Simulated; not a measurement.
# Pressure series in CdSiP2

Start from CdSiP2 in the chalcopyrite structure (space group I-42d, No. 122; a = 5.694 Å, c = 10.482 Å).

Cell and atoms are relaxed at each pressure.

Calculations: r2SCAN (PAW; 500 eV plane waves; no spin-orbit coupling).

```json
[
 {"P (GPa)": "-2.00", "V (Å³/atom)": "21.790"},
 {"P (GPa)": "-1.00", "V (Å³/atom)": "21.507"},
 {"P (GPa)": "0.89", "V (Å³/atom)": "21.020"},
 {"P (GPa)": "2.10", "V (Å³/atom)": "20.739"},
 {"P (GPa)": "4.50", "V (Å³/atom)": "20.233"},
 {"P (GPa)": "9.00", "V (Å³/atom)": "19.430"},
 {"P (GPa)": "15.00", "V (Å³/atom)": "18.563"},
 {"P (GPa)": "22.50", "V (Å³/atom)": "17.687"}
]
```

Question: Fit a third-order Birch–Murnaghan equation of state.

Answer: Least squares on P(V) = (3B₀/2)[(V₀/V)^(7/3) − (V₀/V)^(5/3)]·[1 + (3/4)(B₀′ − 4)((V₀/V)^(2/3) − 1)] gives V₀ = 21.24 Å³/atom, B₀ = 84 GPa and B₀′ = 4.2.

Between the base and pressure 9 GPa the gap moves from 1.60 eV to 1.35 eV, a mean slope of -28 meV/GPa.

Load acts through the strain it causes; cell and atoms are relaxed under it. Whether these cells are dynamically stable was not tested. No other phases were tried under pressure.
